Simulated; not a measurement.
## (AlN)12/(GaN)4 wurtzite (0001) superlattice on GaN

A (0001) superlattice of 12 layers of AlN and 4 of GaN (both in the wurtzite type), in-plane lattice that of GaN; the cell holds Al12N16Ga4. Offsets are the edge of GaN less that of AlN.

Methods: PBE (plane waves to 420 eV, PAW); HSE06 (plane waves to 420 eV, PAW). Geometries and values that name no level are of the first. Scalar-relativistic, without spin–orbit coupling; PBE gaps are too small against experiment. Its k-point mesh 9×9×1, Fermi–Dirac width 0.01 eV. HSE06 ran on meshes of its own (9×9×4); its edges and gaps are taken over the mesh and over extra points off it, mostly where PBE has its edges.

The period is 40.14 Å, the in-plane lattice vector is 3.218 Å and the strain of bulk AlN held on this lattice, in plane and along the normal comes out as +2.81 %, then -1.69 %. The PBE gap of the superlattice over the mesh and listed points off it is 2.19 eV and the slope of the mean potential energy in AlN comes out as +2.9 MV/cm × e. The slope of the mean potential energy in GaN comes out as -6.9 MV/cm × e and the valence offset, GaN less AlN (PBE) is +0.21 eV. The conduction offset, GaN less AlN (PBE) comes out as -1.56 eV, the alignment (PBE) is type I (straddling) and the valence offset, GaN less AlN (HSE06 edges on the PBE line-up) is +0.30 eV. The conduction offset, GaN less AlN (HSE06 edges on the PBE line-up) is -1.56 eV. The alignment (HSE06 edges on the PBE line-up) is type I (straddling).

```xyz
32
Lattice="3.2181 0.0000 0.0000 -1.6091 2.7870 0.0000 0.0000 0.0000 40.1409" Properties=species:S:1:pos:R:3 pbc="T T T"
Al     0.0000     1.8580    -0.0506
N      0.0000     1.8580     1.8661
Al     1.6091     0.9290     2.4219
N      1.6091     0.9290     4.3370
Al     0.0000     1.8580     4.8929
N      0.0000     1.8580     6.8080
Al     1.6091     0.9290     7.3641
N      1.6091     0.9290     9.2792
Al     0.0000     1.8580     9.8353
N      0.0000     1.8580    11.7505
Al     1.6091     0.9290    12.3065
N      1.6091     0.9290    14.2217
Al     0.0000     1.8580    14.7778
N      0.0000     1.8580    16.6930
Al     1.6091     0.9290    17.2490
N      1.6091     0.9290    19.1642
Al     0.0000     1.8580    19.7202
N      0.0000     1.8580    21.6353
Al     1.6091     0.9290    22.1913
N      1.6091     0.9290    24.1064
Al     0.0000     1.8580    24.6626
N      0.0000     1.8580    26.5777
Al     1.6091     0.9290    27.1327
N      1.6091     0.9290    29.0520
Ga     0.0000     1.8580    29.6866
N      0.0000     1.8580    31.6791
Ga     1.6091     0.9290    32.3040
N      1.6091     0.9290    34.2976
Ga     0.0000     1.8580    34.9224
N      0.0000     1.8580    36.9160
Ga     1.6091     0.9290    37.5439
N      1.6091     0.9290    39.5421
```
